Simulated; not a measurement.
Cell and atoms of alpha quartz, Si interstitial: The frame is taken from a snapshot of dynamics held at 1100 K (mean kinetic temperature of the stretch 1165 K), run with the CHGNet potential and a short-range wall. The name is that of the starting crystal, which the dynamics can distort; the cell is held at a set size, which can lie a per cent or two off the relaxed lattice, and any defect was built in by hand and is neutral. The stretch lasted under a few ps.

```yaml
crystal:
  lattice:
    - [10.01108, 0.00000, 0.00000]
    - [0.00000, 8.66985, 0.00000]
    - [0.00000, 0.00000, 10.98482]
  atoms:
    - { symbol: Si, position: [0.39801, 0.30557, 0.16507] }
    - { symbol: Si, position: [0.15227, 0.27069, 0.02016] }
    - { symbol: Si, position: [0.25097, 0.02678, 0.30823] }
    - { symbol: O, position: [0.05142, 0.22429, 0.13229] }
    - { symbol: O, position: [0.12102, 0.44884, 0.46309] }
    - { symbol: O, position: [0.35239, 0.12127, 0.20334] }
    - { symbol: O, position: [0.28923, 0.34770, 0.05381] }
    - { symbol: O, position: [0.17625, 0.17567, 0.37549] }
    - { symbol: O, position: [0.38879, 0.39533, 0.28676] }
    - { symbol: Si, position: [0.10909, 0.73678, 0.16470] }
    - { symbol: Si, position: [0.35433, 0.70903, 0.99719] }
    - { symbol: Si, position: [0.50046, 0.51178, 0.34969] }
    - { symbol: O, position: [0.20712, 0.68532, 0.06123] }
    - { symbol: O, position: [0.33571, 0.92283, 0.38771] }
    - { symbol: O, position: [0.10670, 0.64954, 0.29705] }
    - { symbol: O, position: [0.95189, 0.71909, 0.11749] }
    - { symbol: O, position: [0.41754, 0.64196, 0.40956] }
    - { symbol: O, position: [0.15943, 0.90399, 0.21683] }
    - { symbol: Si, position: [0.36638, 0.24054, 0.66749] }
    - { symbol: Si, position: [0.11872, 0.25400, 0.49083] }
    - { symbol: Si, position: [0.24877, 0.99458, 0.82893] }
    - { symbol: O, position: [0.96091, 0.19287, 0.53728] }
    - { symbol: O, position: [0.07718, 0.35606, 0.91033] }
    - { symbol: O, position: [0.34282, 0.13615, 0.78226] }
    - { symbol: O, position: [0.21651, 0.22096, 0.60860] }
    - { symbol: O, position: [0.16706, 0.08147, 0.95947] }
    - { symbol: O, position: [0.40057, 0.40391, 0.73095] }
    - { symbol: Si, position: [0.11639, 0.74910, 0.65086] }
    - { symbol: Si, position: [0.35409, 0.78411, 0.47925] }
    - { symbol: Si, position: [0.50815, 0.50174, 0.81894] }
    - { symbol: O, position: [0.21402, 0.74524, 0.54058] }
    - { symbol: O, position: [0.33524, 0.84596, 0.89760] }
    - { symbol: O, position: [0.13101, 0.59008, 0.74523] }
    - { symbol: O, position: [0.96495, 0.76358, 0.60599] }
    - { symbol: O, position: [0.38964, 0.56439, 0.91305] }
    - { symbol: O, position: [0.12820, 0.91167, 0.74449] }
    - { symbol: Si, position: [0.88716, 0.28168, 0.17426] }
    - { symbol: Si, position: [0.65741, 0.29476, 0.99575] }
    - { symbol: Si, position: [0.76525, 0.98284, 0.31073] }
    - { symbol: O, position: [0.53433, 0.29810, 0.09731] }
    - { symbol: O, position: [0.55145, 0.40588, 0.45602] }
    - { symbol: O, position: [0.84852, 0.09710, 0.22028] }
    - { symbol: O, position: [0.79672, 0.34077, 0.05994] }
    - { symbol: O, position: [0.67267, 0.11922, 0.37628] }
    - { symbol: O, position: [0.91942, 0.38848, 0.28880] }
    - { symbol: Si, position: [0.61916, 0.71115, 0.15570] }
    - { symbol: Si, position: [0.85042, 0.69754, 0.98402] }
    - { symbol: Si, position: [0.00458, 0.52151, 0.37626] }
    - { symbol: O, position: [0.71517, 0.63667, 0.05495] }
    - { symbol: O, position: [0.87373, 0.87320, 0.39574] }
    - { symbol: O, position: [0.60085, 0.57341, 0.24136] }
    - { symbol: O, position: [0.47198, 0.75565, 0.09628] }
    - { symbol: O, position: [0.87916, 0.58716, 0.43881] }
    - { symbol: O, position: [0.70621, 0.84329, 0.24252] }
    - { symbol: Si, position: [0.86158, 0.25019, 0.64894] }
    - { symbol: Si, position: [0.61821, 0.23725, 0.49535] }
    - { symbol: Si, position: [0.74652, 0.00052, 0.84030] }
    - { symbol: O, position: [0.48404, 0.16855, 0.56538] }
    - { symbol: O, position: [0.63271, 0.43230, 0.89171] }
    - { symbol: O, position: [0.85411, 0.11157, 0.74957] }
    - { symbol: O, position: [0.71214, 0.30204, 0.59852] }
    - { symbol: O, position: [0.68126, 0.12606, 0.93063] }
    - { symbol: O, position: [0.94806, 0.38953, 0.71198] }
    - { symbol: Si, position: [0.59632, 0.79237, 0.66290] }
    - { symbol: Si, position: [0.84464, 0.76476, 0.50561] }
    - { symbol: Si, position: [0.02525, 0.48157, 0.81373] }
    - { symbol: O, position: [0.70338, 0.80628, 0.55634] }
    - { symbol: O, position: [0.82958, 0.86684, 0.90522] }
    - { symbol: O, position: [0.59816, 0.61913, 0.72829] }
    - { symbol: O, position: [0.45374, 0.81807, 0.60899] }
    - { symbol: O, position: [0.90717, 0.57753, 0.88223] }
    - { symbol: O, position: [0.61625, 0.93641, 0.76049] }
    - { symbol: Si, position: [0.03026, 0.99313, 0.09587] }
```

All values below come from PBE, scalar-relativistic without spin-orbit coupling (plane waves to 420 eV, PAW). Sampling: a 2×2×2 Γ-centred mesh; Fermi-Dirac width 0.01 eV; collinear spin, started from moments on atoms next to the defect (it ended at a net 0.6 μB; no other start was tried, so the spin state can be metastable).

### Question
What static pressure (without the ions' kinetic part) does the frame have on this sampling and cutoff?

### Answer
1.81 GPa

### Question
Predict the force on each atom.

### Answer

```
atom     Fx     Fy     Fz
----  -----  -----  -----
Si1   -3.02  -4.21  -1.21
Si2   -0.50  -2.09  -2.64
Si3   -0.48   4.17  -4.72
O4    -0.44   1.10   0.21
O5    -0.74  -2.32   0.33
O6    -1.07  -0.30   1.14
O7     1.11   0.52   1.37
O8     0.57  -2.76  -2.43
O9     0.08   1.99   0.78
Si10  -2.54  -0.93   0.42
Si11  -0.41   1.45  -0.31
Si12   0.08  -1.73  -1.73
O13    2.30  -1.51  -1.02
O14    2.41  -1.20   2.10
O15   -1.25  -1.82   0.47
O16   -1.76  -1.33  -2.05
O17   -0.95   1.93   0.52
O18    0.97   3.94   2.11
Si19   1.23   0.09  -2.97
Si20  -2.25   2.13   3.81
Si21  -0.92  -1.80   2.99
O22    1.59   0.62  -1.14
O23    0.66   0.41   0.35
O24   -0.15  -3.07   2.29
O25   -0.03   0.81  -1.03
O26    0.77   0.97  -0.41
O27    1.46   0.40  -0.27
Si28  -1.36   0.27   4.74
Si29   2.35  -0.41   3.55
Si30  -1.44   1.26  -1.78
O31    0.39  -0.14  -0.90
O32   -0.74   2.49  -1.18
O33    0.64   2.13  -1.24
O34   -0.92   0.32   0.12
O35    1.66  -0.53  -0.44
O36    1.83  -0.52  -0.51
Si37   0.90  -2.13   0.72
Si38  -0.94  -0.23  -0.84
Si39   1.83   2.08   2.22
O40    3.14  -0.21  -1.71
O41    1.83  -0.63  -0.08
O42    0.42   1.59  -0.52
O43    1.12  -0.14   1.22
O44   -0.99   0.65   2.35
O45    0.80   0.86   0.35
Si46   0.44   3.59  -0.76
Si47   1.52   0.88   0.98
Si48   2.32  -0.38  -3.51
O49    1.02   1.18  -1.80
O50   -0.23   3.59  -1.85
O51   -1.17  -3.23   3.80
O52    0.41   0.14   0.26
O53   -3.04   2.66   2.48
O54   -3.64  -2.71  -3.30
Si55   1.36  -0.27   0.63
Si56  -2.46  -0.74  -1.92
Si57   0.32   2.00  -2.42
O58   -1.25   0.17   1.26
O59    0.06  -2.33   1.05
O60   -1.69  -1.52   0.94
O61    3.06  -0.27   1.55
O62   -0.83   0.93   1.21
O63   -1.58  -1.00  -1.63
Si64  -0.34  -0.70   2.86
Si65   3.43  -3.24  -0.36
Si66  -0.81   0.38   0.38
O67   -0.38  -0.35  -0.09
O68    0.33  -1.98   1.40
O69   -0.67   0.68   0.38
O70   -3.69   0.27  -3.42
O71   -0.44   1.28   1.30
O72    1.36  -0.58   0.16
Si73  -0.61  -0.60  -2.65
```
(forces in eV/Å)
